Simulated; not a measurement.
The parent structure is Cu3Au in the Cu3Au type structure (space group Pm-3m, No. 221; a = 3.735 Å; relaxed with 0.1 eV smearing).

Structures relaxed with the program, r2SCAN, PAW, cutoff 500 eV, scalar-relativistic without spin-orbit coupling.

Base:

Simulated powder pattern, Cu Kα1, λ = 1.54056 Å (kinematic, ideal powder, no thermal factors, no anomalous dispersion; the 14 strongest lines at most, above 2 %, up to 2θ = 90°):

```csv
2θ (°),I/Imax (%),hkl
23.81,32,(100)
33.92,27,(110)
41.86,100,(111)
48.73,48,(200)
54.93,15,(210)
60.69,11,(211)
71.38,29,(220)
76.45,7.6,(221)
81.42,5.3,(310)
86.32,36,(311)
```

Modification: an isotropic linear strain of −2.72 %, atoms relaxed at fixed cell.

Question: Predict the new powder pattern.

Answer: 
Simulated powder pattern, Cu Kα1, λ = 1.54056 Å (kinematic, ideal powder, no thermal factors, no anomalous dispersion; the 14 strongest lines at most, above 2 %, up to 2θ = 90°):

```tsv
2θ (°)	d (Å)	I/Imax (%)	hkl
24.48	3.633	33	(100)
34.90	2.569	27	(110)
43.09	2.098	100	(111)
50.18	1.817	48	(200)
56.60	1.625	15	(210)
62.58	1.483	11	(211)
73.70	1.284	29	(220)
79.00	1.211	7.6	(221)
84.21	1.149	5.4	(310)
89.37	1.095	36	(311)
```

The indices refer to the base's conventional cell; one index is shown for lines that coincide.

Stability against distortions was not tested. The final runs are not spin-polarised.
